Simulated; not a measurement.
Cell and atoms of amorphous Si₂₄O₅₀Ge:

```yaml
crystal:
  lattice:
    - [10.50891, 0.00000, 0.00000]
    - [0.00000, 10.50891, 0.00000]
    - [0.00000, 0.00000, 10.50891]
  atoms:
    - { symbol: Si, position: [0.88004, 0.01815, 0.82617] }
    - { symbol: Si, position: [0.10534, 0.12188, 0.70382] }
    - { symbol: Si, position: [0.88543, 0.74885, 0.92302] }
    - { symbol: Si, position: [0.63283, 0.19031, 0.49544] }
    - { symbol: Si, position: [0.25287, 0.27406, 0.19605] }
    - { symbol: Si, position: [0.89794, 0.65030, 0.20543] }
    - { symbol: Si, position: [0.42549, 0.92429, 0.99169] }
    - { symbol: Si, position: [0.82053, 0.27716, 0.93655] }
    - { symbol: Si, position: [0.58934, 0.40048, 0.89617] }
    - { symbol: Si, position: [0.49564, 0.35199, 0.32002] }
    - { symbol: Si, position: [0.13754, 0.51256, 0.31888] }
    - { symbol: Si, position: [0.70566, 0.43537, 0.14347] }
    - { symbol: Si, position: [0.15307, 0.02075, 0.26809] }
    - { symbol: Si, position: [0.15522, 0.40637, 0.60292] }
    - { symbol: Si, position: [0.49880, 0.82163, 0.25703] }
    - { symbol: Si, position: [0.94059, 0.49933, 0.76117] }
    - { symbol: Si, position: [0.21712, 0.10028, 0.99244] }
    - { symbol: Si, position: [0.94999, 0.87080, 0.40200] }
    - { symbol: Si, position: [0.69207, 0.98827, 0.41652] }
    - { symbol: Si, position: [0.20275, 0.90535, 0.52606] }
    - { symbol: Si, position: [0.39394, 0.63064, 0.31811] }
    - { symbol: Si, position: [0.42213, 0.48811, 0.69526] }
    - { symbol: Si, position: [0.64573, 0.86940, 0.83088] }
    - { symbol: Si, position: [0.38904, 0.78080, 0.74230] }
    - { symbol: O, position: [0.54621, 0.50217, 0.59778] }
    - { symbol: O, position: [0.94601, 0.88806, 0.88380] }
    - { symbol: O, position: [0.11424, 0.26295, 0.64256] }
    - { symbol: O, position: [0.36534, 0.06415, 0.96802] }
    - { symbol: O, position: [0.50582, 0.26462, 0.44734] }
    - { symbol: O, position: [0.08505, 0.49760, 0.70593] }
    - { symbol: O, position: [0.58849, 0.45558, 0.04058] }
    - { symbol: O, position: [0.63999, 0.37141, 0.26774] }
    - { symbol: O, position: [0.81576, 0.34391, 0.07874] }
    - { symbol: O, position: [0.35047, 0.83010, 0.88811] }
    - { symbol: O, position: [0.87473, 0.13159, 0.93532] }
    - { symbol: O, position: [0.14887, 0.10486, 0.85345] }
    - { symbol: O, position: [0.48633, 0.67367, 0.19482] }
    - { symbol: O, position: [0.18759, 0.03656, 0.60624] }
    - { symbol: O, position: [0.29953, 0.82486, 0.62059] }
    - { symbol: O, position: [0.84938, 0.50657, 0.63029] }
    - { symbol: O, position: [0.00795, 0.55123, 0.24666] }
    - { symbol: O, position: [0.54003, 0.82227, 0.72625] }
    - { symbol: O, position: [0.40710, 0.27733, 0.21677] }
    - { symbol: O, position: [0.43242, 0.76640, 0.39146] }
    - { symbol: O, position: [0.18516, 0.17136, 0.29152] }
    - { symbol: O, position: [0.23760, 0.63295, 0.32138] }
    - { symbol: O, position: [0.62436, 0.90164, 0.30420] }
    - { symbol: O, position: [0.43397, 0.48843, 0.36043] }
    - { symbol: O, position: [0.00730, 0.97896, 0.30431] }
    - { symbol: O, position: [0.45389, 0.39601, 0.82007] }
    - { symbol: O, position: [0.42174, 0.90189, 0.14721] }
    - { symbol: O, position: [0.16654, 0.00391, 0.10989] }
    - { symbol: O, position: [0.20052, 0.41350, 0.22158] }
    - { symbol: O, position: [0.76647, 0.56973, 0.18978] }
    - { symbol: O, position: [0.91967, 0.72694, 0.07271] }
    - { symbol: O, position: [0.73385, 0.75417, 0.88754] }
    - { symbol: O, position: [0.73877, 0.97958, 0.77432] }
    - { symbol: O, position: [0.95786, 0.07309, 0.70392] }
    - { symbol: O, position: [0.59820, 0.03970, 0.53495] }
    - { symbol: O, position: [0.30835, 0.42188, 0.61572] }
    - { symbol: O, position: [0.57477, 0.92795, 0.95545] }
    - { symbol: O, position: [0.24181, 0.94423, 0.37628] }
    - { symbol: O, position: [0.94184, 0.62754, 0.84669] }
    - { symbol: O, position: [0.37864, 0.62664, 0.74607] }
    - { symbol: O, position: [0.90855, 0.36807, 0.84276] }
    - { symbol: O, position: [0.11422, 0.44796, 0.45830] }
    - { symbol: O, position: [0.21507, 0.24399, 0.04904] }
    - { symbol: O, position: [0.68012, 0.49423, 0.81096] }
    - { symbol: O, position: [0.82088, 0.92236, 0.47129] }
    - { symbol: O, position: [0.66907, 0.26565, 0.89321] }
    - { symbol: O, position: [0.06179, 0.83487, 0.50673] }
    - { symbol: O, position: [0.89497, 0.75113, 0.32160] }
    - { symbol: O, position: [0.70489, 0.28038, 0.60079] }
    - { symbol: O, position: [0.72361, 0.13846, 0.37462] }
    - { symbol: Ge, position: [0.69540, 0.44313, 0.64914] }
```

Methods: PBE, scalar-relativistic without spin-orbit coupling; r2SCAN, scalar-relativistic without spin-orbit coupling; HSE06, scalar-relativistic without spin-orbit coupling. Neutral PBE cell, which sets geometry, pressure and energy: sampling: a 2×2×2 Γ-centred mesh; Fermi-Dirac width 0.02 eV; no spin polarisation. Exact exchange is cut at the faces of this 11 Å cell, which leaves hybrid gaps a finite-size error.

It comes from a melt-quench run on a machine-learned potential (CHGNet), relaxed afterwards by DFT. O atoms were pushed apart under 1.9 Å during the dynamics, to hinder bonds among them. The hot cell started wider than the set density and was brought back towards it in steps. It is the lowest in DFT energy of 2 quenches. It is a model cell: composition and starting density were chosen by hand, and all elements were melted together. No dispersion term was used. Its density started from a set value of 2.27 and ended at 2.21 g/cm³. The simulated quench (nominally 480 K/ps over its main leg) is rapid and tends to freeze in more defects than a deposited or slowly cooled glass has. A cell of this size samples the disorder only roughly. The volume was free in the relaxation, at fixed shape.

**Question.** Give the pressure and the spacing of the highest filled and lowest empty levels.

**Answer.** 
```json
{
  "Pressure on a 2×2×2 Γ-centred mesh": "-0.2 kbar",
  "Largest force and stress component on that mesh (the relaxation ran on the zone centre alone)": "0.02 eV/Å and 2.3 GPa",
  "Level gap on a 2×2×2 Γ-centred mesh (PBE)": "4.61 eV",
  "Level gap at the zone centre (PBE)": "4.64 eV",
  "Level gap at the zone centre (r2SCAN)": "5.30 eV",
  "Level gap at the zone centre (HSE06)": "6.53 eV",
  "Distance between the nearest levels spread over more than a fifth of the atoms or a third of the atoms of their main element (six at least) (PBE, zone centre)": "4.82 eV"
}
```

**Question.** At PBE and the zone centre, how localised are the states just below and above the Fermi level (participation number: the atoms over which a state spreads)?

**Answer.** The highest filled state is spread over 4.5 atoms' worth, largest on O37, with weights by element (charge in smoothed Voronoi cells) O 0.96, Si 0.04, Ge 0.00. The lowest empty state is spread over 13.5 atoms' worth, largest on Ge75, with weights by element (charge in smoothed Voronoi cells) O 0.64, Ge 0.20, Si 0.15.

At PBE the levels at the filled edge of the gap are localised (band-tail or defect states).

Bonds are counted up to Si-Si 2.60 Å, Si-O 1.90 Å, Si-Ge 2.70 Å, O-O 1.58 Å, O-Ge 2.23 Å, Ge-Ge 2.81 Å. Two cations that share two anions don't count as bonded, nor two that share one unless they lie closer than Si-Si 2.38 Å, Si-Ge 2.47 Å, Ge-Ge 2.57 Å.

Added carriers, by PBE, scalar-relativistic without spin-orbit coupling run with an electronic-structure code on the zone centre alone. Charged cells keep the cell fixed and stand in a uniform background, with no image correction, at a width of 0.01 eV; where the count is odd the moment is locked at 1 μB, unless the neutral cell bore moments. Each starts from the undistorted neutral geometry alone. PBE's self-interaction favours spread-out carriers, so it can miss traps that a hybrid finds.

**Question.** What happens at PBE when the cell takes an extra electron and the atoms relax?

**Answer.** Relaxation lowers the charged cell by 1.03 eV. The largest moves are Ge75 0.53 Å, O31 0.38 Å, O68 0.36 Å, O40 0.36 Å. The level that holds the added charge spreads over 3.8 atoms' worth, most on Ge75 (weight 0.45): a localised (trapped) carrier, which neighbours of that atom can share. No bond crosses its cut-off with a change of over 0.15 Å. Made neutral again at that geometry, the cell lies +1.70 eV from the neutral start.

**Question.** What happens at PBE when the cell takes a hole and the atoms relax?

**Answer.** Relaxation lowers the charged cell by 0.03 eV. The largest moves are O51 0.04 Å, O30 0.04 Å, O64 0.03 Å, O37 0.03 Å. The level that was emptied spreads over 27.1 atoms' worth, most on O37 (weight 0.09): a carrier spread over the cell. No bond crosses its cut-off with a change of over 0.15 Å. Made neutral again at that geometry, the cell lies +0.05 eV from the neutral start.
